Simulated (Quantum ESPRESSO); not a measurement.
A self-consistent single point of HgI2 (Cmc2_1, 6 atoms in the cell) with Quantum ESPRESSO.

Method of the run: PBEsol, GBRV 1.5 ultrasoft (PBESOL) pseudopotentials (plane waves; Quantum ESPRESSO 7.5).

The change in words: lattice scaled by 0.98. Reference geometry:
```yaml
crystal:
  lattice:
    - [2.46657, -3.70211, 0.00000]
    - [2.46657, 3.70211, 0.00000]
    - [0.00000, 0.00000, 13.90428]
  atoms:
    - { symbol: Hg, position: [0.65651, 0.34349, 0.00125] }
    - { symbol: Hg, position: [0.34349, 0.65651, 0.50125] }
    - { symbol: I, position: [0.60265, 0.39735, 0.63110] }
    - { symbol: I, position: [0.39735, 0.60265, 0.13110] }
    - { symbol: I, position: [0.08497, 0.91503, 0.37094] }
    - { symbol: I, position: [0.91503, 0.08497, 0.87094] }
```

Reference input (self-consistent single point, DFT, PBEsol, plane waves, GBRV 1.5 ultrasoft (PBESOL) pseudopotentials): ecutwfc = 40 Ry; ecutrho = 200 Ry; occupations = fixed; potentials = {Hg: hg_pbesol_v1.uspp.F.UPF, I: i_pbesol_v1.uspp.F.UPF}; K_POINTS = automatic 4 4 1 0 0 0; nbnd = 32; conv_thr = 1e-10 Ry. This run's input differs from it in these lines:

```diff
@@ -24,8 +24,8 @@
 ATOMIC_POSITIONS alat
-Hg    0.5544658540   -0.2604972708    0.0039069735
-Hg    0.5544658540    0.2604972708    1.5666963874
-I     0.5544658540   -0.1708519893    1.9725527982
-I     0.5544658540    0.1708519893    0.4097633843
-I     0.5544658540    0.6907813065    1.1594022104
-I     0.5544658540   -0.6907813065    2.7221916243
+Hg    0.5544658889   -0.2604972635    0.0039069731
+Hg    0.5544658889    0.2604972635    1.5666962245
+I     0.5544658889   -0.1708519845    1.9725525931
+I     0.5544658889    0.1708519845    0.4097633417
+I     0.5544658889    0.6907812872    1.1594020898
+I     0.5544658889   -0.6907812872    2.7221913411
 K_POINTS automatic
@@ -33,5 +33,5 @@
 CELL_PARAMETERS bohr
-   4.6611360980    -6.9959720935     0.0000000000
-   4.6611360980     6.9959720935     0.0000000000
-   0.0000000000     0.0000000000    26.2752849396
+   4.5679140186    -6.8560529918     0.0000000000
+   4.5679140186     6.8560529918     0.0000000000
+   0.0000000000     0.0000000000    25.7497785605
```

Output, abridged:

```
     Self-consistent Calculation

     iteration #  1     ecut=    40.00 Ry     beta= 0.70

     Threshold (ethr) on eigenvalues was too large:
     Diagonalizing with lowered threshold

     total energy              =    -475.56552366 Ry
     estimated scf accuracy    <       0.20605565 Ry

     iteration #  2     ecut=    40.00 Ry     beta= 0.70

     total energy              =    -475.60225409 Ry
     estimated scf accuracy    <       0.29607473 Ry

     iteration #  3     ecut=    40.00 Ry     beta= 0.70

     total energy              =    -475.66317378 Ry
     estimated scf accuracy    <       0.00226017 Ry

   [... 6 blocks of this kind left out ...]

     iteration # 10     ecut=    40.00 Ry     beta= 0.70

     total energy              =    -475.66401085 Ry
     estimated scf accuracy    <          1.2E-10 Ry

     iteration # 11     ecut=    40.00 Ry     beta= 0.70
     End of self-consistent calculation

     highest occupied, lowest unoccupied level (ev):     3.1203    5.3455

!    total energy              =    -475.66401085 Ry
     estimated scf accuracy    <          2.2E-12 Ry

     convergence has been achieved in  11 iterations

     Forces acting on atoms (cartesian axes, Ry/au):

     atom    1 type  1   force =     0.00000000    0.00003275   -0.00001621
     atom    2 type  1   force =     0.00000000   -0.00003275   -0.00001621
     atom    3 type  2   force =     0.00000000   -0.01464543    0.01604357
     atom    4 type  2   force =     0.00000000    0.01464543    0.01604357
     atom    5 type  2   force =     0.00000000    0.01453287   -0.01602736
     atom    6 type  2   force =     0.00000000   -0.01453287   -0.01602736

     Total force =     0.043358     Total SCF correction =     0.000002

          total   stress  (Ry/bohr**3)                   (kbar)     P=       15.01
   0.00002074  -0.00000000   0.00000000            3.05       -0.00        0.00
  -0.00000000   0.00015514   0.00000000           -0.00       22.82        0.00
   0.00000000   0.00000000   0.00013029            0.00        0.00       19.17

   JOB DONE.
```

The run converged in 11 iterations. Against the reference run the free energy goes up by 8.2 meV/atom, the pressure goes from -0.32 to 1.50 GPa, the largest force goes from 0.034 to 0.559 eV/Å and the gap on the mesh goes from 2.166 to 2.225 eV.

The starting cell comes from a database of computed structures (which also holds hypothetical and non-ambient phases and stackings), without a prior relaxation at this level. Its lattice was rescaled by a random factor within 2.5 % of one. For this run, on top of that: lattice scaled by 0.98. Spin-orbit coupling is off.

Cost on one core of a shared machine: roughly 50 s.
